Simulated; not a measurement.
A structure of Al0.625Ga0.375N (wurtzite type, (0001) cell of 16 atoms) strained to AlN (held in plane at the lattice of AlN; the alloy is one fixed pattern in a 16-atom cell, repeated, and so ordered) off equilibrium:

```yaml
crystal:
  lattice:
    - [6.26040, 0.00000, 0.00000]
    - [-3.13020, 5.42167, 0.00000]
    - [0.00000, 0.00000, 5.13902]
  atoms:
    - { symbol: Al, position: [0.16667, 0.33333, 0.00000] }
    - { symbol: Ga, position: [0.16667, 0.83333, 0.00000] }
    - { symbol: Al, position: [0.66667, 0.33333, 0.00000] }
    - { symbol: Ga, position: [0.66667, 0.83333, 0.00000] }
    - { symbol: N, position: [0.16667, 0.33333, 0.37600] }
    - { symbol: N, position: [0.16667, 0.83333, 0.37600] }
    - { symbol: N, position: [0.66667, 0.33333, 0.37600] }
    - { symbol: N, position: [0.66667, 0.83333, 0.37600] }
    - { symbol: Al, position: [0.33333, 0.16667, 0.50000] }
    - { symbol: Al, position: [0.33333, 0.66667, 0.50000] }
    - { symbol: Ga, position: [0.83333, 0.16667, 0.50000] }
    - { symbol: Al, position: [0.83333, 0.66667, 0.50000] }
    - { symbol: N, position: [0.33333, 0.16667, 0.87600] }
    - { symbol: N, position: [0.33333, 0.66667, 0.87600] }
    - { symbol: N, position: [0.83333, 0.16667, 0.87600] }
    - { symbol: N, position: [0.83333, 0.66667, 0.87600] }
```

All values below come from PBE (plane waves to 420 eV, PAW). No spin–orbit coupling. Its k-point mesh 6×6×6, Fermi–Dirac width 0.01 eV.

What forces act on the atoms (eV/Å, in the order given), and what is the pressure?


```csv
atom,Fx,Fy,Fz
Al1,0.004,-0.033,-0.066
Ga2,0.000,0.014,0.090
Al3,-0.004,-0.033,-0.066
Ga4,0.000,0.028,0.075
N5,0.885,0.517,-0.341
N6,0.000,-0.002,1.135
N7,-0.885,0.517,-0.341
N8,0.000,-1.009,0.727
Al9,0.000,-0.031,-0.093
Al10,-0.031,0.018,-0.107
Ga11,0.000,-0.014,0.066
Al12,0.031,0.018,-0.107
N13,0.000,1.024,-0.312
N14,-0.001,-1.011,-0.708
N15,0.000,1.008,0.758
N16,0.001,-1.011,-0.708
```

Pressure: 3.18 GPa.
